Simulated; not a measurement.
Surface: Si(100) surface of dimers buckled in the p(2x2) pattern, one row of 4 dimers, 5 layers, bottom layer H-capped and fixed; cell 7.7 x 15.3 Å; about 6 Å thick over the host's atoms, 24 atoms held; the lower dihydride is canted and the layers over it are shifted sideways by a few tenths of an Å, alike in all states. Method: PBE-D3(BJ) (plane waves to 420 eV, PAW). Sampling: 2x1x1 k points. The slab states were run without spin polarisation. A thicker slab, a larger cell or a denser mesh can move such energies by a tenth of an eV or more. Electronic energies at 0 K: ends relaxed, saddle points by climbing-image NEB or a search from the band's top, no zero-point energy. The saddle order is not shown. The ends were relaxed from one prepared geometry each.

The reaction: the adsorbed fragment of H2O loses a further H to the second nearest free site, starting from the product of an earlier step (H2O dissociates at its O-H bond, O on Si and H on Si (intradimer)).

Start:

```
atom    x (Å)  y (Å)  z (Å)
------  -----  -----  -----
Si(1)   1.994  4.458  7.173
Si(3)   4.223  4.505  7.878
Si(6)   4.694  2.675  6.433
Si(7)   4.680  6.335  6.403
Si(30)  4.162  8.308  7.596
O(a0)   4.826  8.326  9.135
H(a1)   1.168  8.292  9.013
H(a2)   4.797  7.476  9.603
```

End:

| atom | x (Å) | y (Å) | z (Å) |
|---|---|---|---|
| Si(1) | 1.798 | 4.501 | 7.140 |
| Si(3) | 4.148 | 4.518 | 7.584 |
| Si(6) | 4.736 | 2.588 | 6.386 |
| Si(7) | 4.720 | 6.474 | 6.420 |
| Si(30) | 4.225 | 8.333 | 7.850 |
| O(a0) | 4.820 | 8.220 | 9.289 |
| H(a1) | 1.038 | 8.272 | 9.002 |
| H(a2) | 4.455 | 4.445 | 9.046 |

Problem. Give the geometry at the top of the path.

Solution. 
| atom | x (Å) | y (Å) | z (Å) |
|---|---|---|---|
| Si(1) | 1.90 | 4.52 | 7.18 |
| Si(3) | 4.20 | 4.69 | 7.72 |
| Si(6) | 4.78 | 2.69 | 6.54 |
| Si(7) | 4.64 | 6.41 | 6.18 |
| Si(30) | 4.14 | 8.10 | 7.74 |
| O(a0) | 4.65 | 7.43 | 9.10 |
| H(a1) | 1.05 | 8.23 | 9.00 |
| H(a2) | 4.56 | 5.75 | 8.90 |
It lies 1.61 eV over the start.
